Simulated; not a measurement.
The reference is BP in the zinc blende structure (space group F-43m, No. 216; a = 4.548 Å). Axes: x, y, z lie along the cube axes.

The values are results of PBE, PAW, 420 eV (no spin-orbit coupling), not measurements.

Perturbation: the cell is stretched by 2.00 % along z with no lateral relaxation, atoms relaxed at fixed cell.

Question: Predict the stress tensor and what it implies for the stiffness.

Answer: Stress of the strained cell less that of the base (GPa, compression positive):
```
  -1.32    0.00    0.00
   0.00   -1.32    0.00
   0.00    0.00   -6.64
```

Then −Δσ_ii/ε with ε = 0.0200 gives secant stiffness values (nonlinear terms included at this strain): C33 ≈ 332 GPa, C13 ≈ 66 GPa and C23 ≈ 66 GPa.

As a check, the harmonic strain energy −½ V₀ Δσ:ε is 4.9 meV/atom; the computed energy rise is 4.9 meV/atom.

No phonon test of stability was made.
